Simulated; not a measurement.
Functionals compared on the (101) surface of TiAl3 in its 1x1 cell (cut with top plane Ti, bottom plane Al), outermost plane spacing 0.88 Å in the ideal cut, in the program (plane waves, PAW). The structure was relaxed with PBE; the other rows are single points on it, each with its references at the same level. Cutoff 420 eV (500 eV for r2SCAN). The surface energy is the mean of two unlike faces.

Set-up: 12 atoms, Al9Ti3, 9.7 Å thick at the start (thin: gaps and levels are the slab's own); mesh 11x8x1; 0.1 eV smearing; dipole correction on; all atoms relaxed; held to the part of the start's symmetry that mesh and held atoms allow; no spin, no spin-orbit, no U. These notes are the PBE run's.

```json
[
 {"functional": "PBE", "surface energy (J/m²)": "2.16", "work function of the top face (eV)": "3.13", "rough cost of the single point": "–"},
 {"functional": "LDA", "surface energy (J/m²)": "2.42", "work function of the top face (eV)": "3.38", "rough cost of the single point": "very roughly 90 core-seconds"},
 {"functional": "PBEsol", "surface energy (J/m²)": "2.36", "work function of the top face (eV)": "3.18", "rough cost of the single point": "roughly 100 core-seconds"},
 {"functional": "RPBE", "surface energy (J/m²)": "2.03", "work function of the top face (eV)": "2.99", "rough cost of the single point": "roughly 90 core-seconds"},
 {"functional": "r2SCAN", "surface energy (J/m²)": "?", "work function of the top face (eV)": "?", "rough cost of the single point": "very roughly 3 core-minutes"}
]
```

Question: What belongs in the gaps?

Answer: 
- r2SCAN, surface energy (J/m²): 2.35
- r2SCAN, work function of the top face (eV): 3.07

The program is a code for electronic structure.
